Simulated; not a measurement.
Si on the 1x1 (111) surface of fcc Cu, one in a 2x2 cell, energies for each (22.8 Å²). Energies are per Si atom against bulk silicon, not a free atom, so the lowest value marks the strongest binding even where it is positive. They are without zero-point or thermal terms; each row is named by its start.

Method: PBE (plane waves to 420 eV, PAW).

### Question
Which site binds most strongly?
A) hollow Cu-Cu-Cu over Cu at depth 2.1 Å
B) top Cu
C) hollow Cu-Cu-Cu over Cu at depth 4.1 Å

### Answer
C, hollow Cu-Cu-Cu over Cu at depth 4.1 Å. Adsorption energies: hollow Cu-Cu-Cu over Cu at depth 4.1 Å 0.70 eV; hollow Cu-Cu-Cu over Cu at depth 2.1 Å 0.76 eV; top Cu 1.37 eV.
